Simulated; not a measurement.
Si (diamond structure, lowered to Imma by the stress), PBEsol with spin-orbit coupling, rigid bands run with an electronic-structure code: Condition of this run: uniaxial stress along [110] of -2 GPa (compression positive) (the target of the relaxation). band gap 0.34 eV, N_c = 1.23e19 cm⁻³ and N_v = 1.05e19 cm⁻³ at 300 K, conductivity masses along z (a = (0.02, 2.73, 2.70) Å; b = (2.73, 0.02, 2.70) Å; c = (2.75, 2.75, 0.00) Å) of 1.31 mₑ (electrons) and 0.342 mₑ (holes). Take k_BT = 0.02585 eV.

Task: What thermal injection velocity √(2k_BT/πm) limits a ballistic channel along the direction named?

Result: 4.70e6 cm/s for electrons and 9.20e6 cm/s for holes, a ratio of √(m_h/m_e) = 0.511, for dilute carriers.

Task: Find the intrinsic carrier density and the intrinsic Fermi level.

Result: n_i = √(N_c N_v) exp(−E_g/2k_BT) = 1.14e19 × exp(−6.58) = 1.6e16 cm⁻³. The level lies (k_BT/2) ln(N_v/N_c) = -2 meV from mid-gap (positive towards the conduction band). Each 0.1 eV added to the gap lowers n_i by a factor of 6.9.

Rigid, parabolic bands with the computed gap, which PBEsol puts well below silicon's real one, so that the real n_i is orders of magnitude lower; masses take one relaxation time for all states.
